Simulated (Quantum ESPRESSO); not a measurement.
Quantum ESPRESSO run on TlF (Pbcm, 8 atoms in the cell): self-consistent single point

Method of the run: PBEsol, GBRV 1.5 ultrasoft (PBESOL) pseudopotentials (plane waves; Quantum ESPRESSO).

Input as run:

```fortran
&control
   calculation = 'scf',
   prefix = 'pwscf',
   outdir = './tmp',
   pseudo_dir = './',
   tprnfor = .true.,
   tstress = .true.,
/
&system
   ibrav = 8,
   A = 6.0955600000,
   B = 5.4886000000,
   C = 5.1830000000,
   nat = 8,
   ntyp = 2,
   ecutwfc = 40,
   ecutrho = 200,
   occupations = 'smearing',
   smearing = 'methfessel-paxton',
   degauss = 0.0073499,
/
&electrons
   conv_thr = 1.0e-11,
   mixing_beta = 0.3,
/
ATOMIC_SPECIES
Tl   204.3800  tl_pbesol_v1.2.uspp.F.UPF
F     18.9984  f_pbesol_v1.4.uspp.F.UPF
ATOMIC_POSITIONS crystal
Tl    0.2550000000    0.0096000000    0.2500000000
Tl    0.7450000000    0.9904000000    0.7500000000
Tl    0.2550000000    0.4904000000    0.7500000000
Tl    0.7450000000    0.5096000000    0.2500000000
F     0.8593000000    0.0628000000    0.2500000000
F     0.1407000000    0.9372000000    0.7500000000
F     0.8593000000    0.4372000000    0.7500000000
F     0.1407000000    0.5628000000    0.2500000000
K_POINTS automatic
3 3 4  0 0 0
```

Output (repeated stretches shortened):

```
     G-vector sticks info
     --------------------
     sticks:   dense  smooth     PW     G-vecs:    dense   smooth      PW
     Sum        1897    1515    435                55821    39989    6047

     bravais-lattice index     =            8
     lattice parameter (alat)  =      11.5189  a.u.
     unit-cell volume          =    1170.1809 (a.u.)^3
     number of atoms/cell      =            8
     number of atomic types    =            2
     number of electrons       =        80.00
     number of Kohn-Sham states=           48
     kinetic-energy cutoff     =      40.0000  Ry
     charge density cutoff     =     200.0000  Ry
     scf convergence threshold =      1.0E-11
     mixing beta               =       0.3000
     number of iterations used =            8  plain     mixing
     Exchange-correlation= SLA  PW   PSX  PSC
                           (   1   4  10   8   0   0   0)

     crystal axes: (cart. coord. in units of alat)
               a(1) = (   1.000000   0.000000   0.000000 )
               a(2) = (   0.000000   0.900426   0.000000 )
               a(3) = (   0.000000   0.000000   0.850291 )

     reciprocal axes: (cart. coord. in units 2 pi/alat)
               b(1) = (  1.000000  0.000000  0.000000 )
               b(2) = (  0.000000  1.110586  0.000000 )
               b(3) = (  0.000000  0.000000  1.176068 )

     ./tl_pbesol_v1.2.uspp.F.UPF
     Pseudo is Ultrasoft + core correction, Zval = 13.0
     Using radial grid of  899 points,  6 beta functions with:
     Q(r) pseudized with  6 coefficients,  rinner =    1.100   1.100   1.100
                                                       1.100   1.100

     ./f_pbesol_v1.4.uspp.F.UPF
     Pseudo is Ultrasoft, Zval =  7.0
     Using radial grid of  799 points,  4 beta functions with:
     Q(r) pseudized with  8 coefficients,  rinner =    0.950   0.950   0.950

     atomic species   valence    mass     pseudopotential
     Tl               13.00   204.38000     Tl( 1.00)
     F                 7.00    18.99840     F ( 1.00)

      8 Sym. Ops., with inversion, found ( 6 have fractional translation)

   Cartesian axes

     site n.     atom                  positions (alat units)
         1        Tl     tau(   1) = (   0.2550000   0.0086441   0.2125728  )
         2        Tl     tau(   2) = (   0.7450000   0.8917818   0.6377183  )
         3        Tl     tau(   3) = (   0.2550000   0.4415689   0.6377183  )
         4        Tl     tau(   4) = (   0.7450000   0.4588570   0.2125728  )
         5        F      tau(   5) = (   0.8593000   0.0565467   0.2125728  )
         6        F      tau(   6) = (   0.1407000   0.8438791   0.6377183  )
         7        F      tau(   7) = (   0.8593000   0.3936662   0.6377183  )
         8        F      tau(   8) = (   0.1407000   0.5067597   0.2125728  )

     number of k points=    12  Methfessel-Paxton smearing, width (Ry)=  0.0073
                       cart. coord. in units 2pi/alat
        k(    1) = (   0.0000000   0.0000000   0.0000000), wk =   0.0555556
        k(    2) = (   0.0000000   0.0000000   0.2940170), wk =   0.1111111
        k(    3) = (   0.0000000   0.0000000  -0.5880340), wk =   0.0555556
   [... 9 lines left out ...]

     Dense  grid:    55821 G-vectors     FFT dimensions: (  54,  48,  48)

     Smooth grid:    39989 G-vectors     FFT dimensions: (  48,  48,  40)

     Initial potential from superposition of free atoms

     starting charge      79.9824, renormalised to      80.0000

     negative rho (up, down):  1.976E-01 0.000E+00

     Self-consistent Calculation

     iteration #  1     ecut=    40.00 Ry     beta= 0.30
     Davidson diagonalization with overlap
     ethr =  1.00E-02,  avg # of iterations =  2.0

     negative rho (up, down):  1.973E-01 0.000E+00

     total energy              =    -772.99397458 Ry
     estimated scf accuracy    <       1.14933759 Ry

     iteration #  2     ecut=    40.00 Ry     beta= 0.30
     Davidson diagonalization with overlap
     ethr =  1.44E-03,  avg # of iterations =  2.0

     negative rho (up, down):  1.976E-01 0.000E+00

     total energy              =    -773.22922808 Ry
     estimated scf accuracy    <       0.05369251 Ry

     iteration #  3     ecut=    40.00 Ry     beta= 0.30
     Davidson diagonalization with overlap
     ethr =  6.71E-05,  avg # of iterations =  5.3

     negative rho (up, down):  1.983E-01 0.000E+00

     total energy              =    -773.23282159 Ry
     estimated scf accuracy    <       0.02328730 Ry

   [... 12 blocks of this kind left out ...]

     iteration # 16     ecut=    40.00 Ry     beta= 0.30
     Davidson diagonalization with overlap
     ethr =  1.00E-13,  avg # of iterations =  3.3

     negative rho (up, down):  1.979E-01 0.000E+00

     total energy              =    -773.23525565 Ry
     estimated scf accuracy    <          5.4E-11 Ry

     iteration # 17     ecut=    40.00 Ry     beta= 0.30
     Davidson diagonalization with overlap
     ethr =  1.00E-13,  avg # of iterations =  1.0

     negative rho (up, down):  1.979E-01 0.000E+00

     End of self-consistent calculation

          k = 0.0000 0.0000 0.0000 (  5009 PWs)   bands (ev):

   -15.8020 -15.6223 -15.6063 -15.5980  -4.0638  -4.0157  -4.0043  -3.9853
    -3.9569  -3.8795  -3.8774  -3.8264  -3.7937  -3.7696  -3.7483  -3.7322
    -3.7270  -3.7238  -3.7224  -3.7044  -3.6825  -3.6754  -3.6475  -3.6469
     0.5227   0.7929   1.4818   1.6457   1.8114   1.9282   2.0482   2.5105
     2.5646   2.7258   2.7365   2.9236   3.0281   4.2037   4.3580   4.6888
     8.9135   9.0330   9.3612  11.2223  11.3830  12.0938  12.6865  12.9337

          k = 0.0000 0.0000 0.2940 (  5030 PWs)   bands (ev):

   -15.7704 -15.6319 -15.6151 -15.5979  -4.0110  -3.9817  -3.9738  -3.9445
    -3.9299  -3.8934  -3.8564  -3.8290  -3.8237  -3.8024  -3.7811  -3.7637
    -3.7434  -3.7411  -3.7312  -3.7136  -3.6932  -3.6922  -3.6910  -3.6910
     0.5195   0.6448   1.0127   1.0221   1.9294   2.0604   2.4399   2.5400
     2.7309   2.8105   2.8946   2.9691   3.4181   4.1938   4.5115   4.7923
     9.3003   9.3221   9.7233  10.7504  11.5627  11.9081  11.9766  12.0059

   [... 10 blocks of this kind left out ...]

     the Fermi energy is     6.3547 ev

!    total energy              =    -773.23525565 Ry
     estimated scf accuracy    <          8.5E-12 Ry
     smearing contrib. (-TS)   =       0.00000000 Ry
     internal energy E=F+TS    =    -773.23525565 Ry

     The total energy is F=E-TS. E is the sum of the following terms:
     one-electron contribution =    -218.25202892 Ry
     hartree contribution      =     169.20205692 Ry
     xc contribution           =    -283.79595845 Ry
     ewald contribution        =    -440.38932520 Ry

     convergence has been achieved in  17 iterations

     negative rho (up, down):  1.979E-01 0.000E+00

     Forces acting on atoms (cartesian axes, Ry/au):

     atom    1 type  1   force =    -0.00243600   -0.00200487   -0.00000000
     atom    2 type  1   force =     0.00243600    0.00200487   -0.00000000
     atom    3 type  1   force =    -0.00243600    0.00200487    0.00000000
     atom    4 type  1   force =     0.00243600   -0.00200487    0.00000000
     atom    5 type  2   force =    -0.00202551    0.00113440   -0.00000000
     atom    6 type  2   force =     0.00202551   -0.00113440    0.00000000
     atom    7 type  2   force =    -0.00202551   -0.00113440    0.00000000
     atom    8 type  2   force =     0.00202551    0.00113440    0.00000000

     Total force =     0.007834     Total SCF correction =     0.000011

     negative rho (up, down):  1.979E-01 0.000E+00
          total   stress  (Ry/bohr**3)                   (kbar)     P=      -21.40
  -0.00011643   0.00000000   0.00000000          -17.13        0.00        0.00
   0.00000000  -0.00015019   0.00000000            0.00      -22.09        0.00
   0.00000000   0.00000000  -0.00016988            0.00        0.00      -24.99

   JOB DONE.
```

The run converged in 17 iterations.

The starting cell comes from a database of published, mostly measured structures (it also holds non-ambient and calculated ones), without a prior relaxation at this level.

Cost on one core of a shared machine: roughly 2 min.
